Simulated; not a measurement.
## How the band gap of PbTe (within 0.1 Å of Fm-3m, No. 225, 8 atoms in the cell; start mp-1079574; relaxed to rocksalt, the phase at ambient pressure) moves with the method

No measured value is used here.

```tsv
level (code)	value (eV)	cell (Å³/atom)
LDA	0.57	32.46
PBEsol	0.65	33.43
PBE-D4	0.74	33.88
r²SCAN-D4	1.06	34.45
PBE0	1.67	33.84
```

Computed values are for a static lattice. Levels without +SOC have no spin–orbit coupling; where heavier elements are present it shifts gaps, mostly down, and can invert bands.  PBE-D4, r²SCAN-D4: the gap is read on the k mesh or supercell of the run alone and can be too large. PBE-D4: a distance lies near a switch of the dispersion term, which can move the cell. PBE-D4: the relaxation could not lower the start's symmetry, so the cell can be a saddle point above a distorted one. Values are at the level's own relaxed cell; PBE0 at the PBE-D3(BJ) cell. Cutoffs and k meshes differ between the levels. The program's density-functional and Hartree–Fock values are scalar-relativistic unless marked +SOC, with PAW data made under PBE.

A start named mp-… is a Materials Project structure, which need not be a measured phase.

The program is a code for electronic structure.
